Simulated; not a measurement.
System: interstitial Te in zinc-blende ZnTe (charge state -2). The step: a concerted move, in which Te travels most; the atom moves 1.57 Å along (0.19, -0.12, -0.12) of the unit cell; the moving atom starts with neighbours 3 Zn at 2.60, Zn at 2.64 Å and ends with Te at 3.14; Zn at 2.57, Zn at 2.59, Zn at 2.65 Å. DFT values are from the program (plane-wave PAW, 420 eV unless said) in a cell of 64 host sites, spin-restricted, static, with no finite-size correction. The charge state is imposed; whether it is stable for some Fermi level was not computed. Sites that were not tried may lie lower. The start is not the lowest site: the end of this step lies 0.15 eV below it (PBE, one k-point). For the PBE band: the saddle point's order was not checked.

| Level | Forward barrier (eV) | Cost of the band or of the saddle's single point |
|---|---|---|
| CHGNet universal potential (has no charge state), its own band | 0.06 | - |
| PBE, one k-point at (0.250, 0.250, 0.250), band relaxed | 0.04 | roughly 2.9 core-hours |
| PBE, a 2×2×2 k-point mesh shifted by half a step, same geometries | 0.07 | very roughly 17 core-minutes |
| r2SCAN at 500 eV, one k-point at (0.250, 0.250, 0.250), same geometries | 0.02 | very roughly 7 core-minutes |

The program is a first-principles code.
